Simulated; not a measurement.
## A computed series for AgCl: response to strain

The reference is AgCl in the rock salt structure (space group Fm-3m, No. 225; a = 5.6115 Å). Axes: x, y, z lie along the cube axes.

Strains are applied to the cell and any free atomic positions relax.

Method: PBE/PAW, no SOC.

Notes on the quantities. energy relative to the base: free energy F.

```json
[
 {"case": "base", "band gap": "0.92 eV", "energy relative to the base": "0 meV/atom", "smallest direct gap": "2.88 eV", "volume per atom": "22.09 Å³"},
 {"case": "tensor shear ε_xy = +1.71 %", "band gap": "0.89 eV", "energy relative to the base": "+0.5 meV/atom", "smallest direct gap": "2.89 eV", "volume per atom": "22.08 Å³"},
 {"case": "tensor shear ε_xy = +1.43 %", "band gap": "0.90 eV", "energy relative to the base": "+0.4 meV/atom", "smallest direct gap": "2.90 eV", "volume per atom": "22.08 Å³"},
 {"case": "tensor shear ε_xy = +2.00 %", "band gap": "0.89 eV", "energy relative to the base": "+0.7 meV/atom", "smallest direct gap": "2.88 eV", "volume per atom": "22.08 Å³"},
 {"case": "tensor shear ε_xy = +1.14 %", "band gap": "0.90 eV", "energy relative to the base": "+0.2 meV/atom", "smallest direct gap": "2.91 eV", "volume per atom": "22.08 Å³"},
 {"case": "tensor shear ε_xy = +0.86 %", "band gap": "0.91 eV", "energy relative to the base": "+0.1 meV/atom", "smallest direct gap": "2.92 eV", "volume per atom": "22.09 Å³"},
 {"case": "tensor shear ε_xy = +0.29 %", "band gap": "0.92 eV", "energy relative to the base": "0.0 meV/atom", "smallest direct gap": "2.88 eV", "volume per atom": "22.09 Å³"},
 {"case": "tensor shear ε_xy = +0.57 %", "band gap": "0.91 eV", "energy relative to the base": "+0.1 meV/atom", "smallest direct gap": "2.87 eV", "volume per atom": "22.09 Å³"}
]
```

Stability against distortions was not tested.
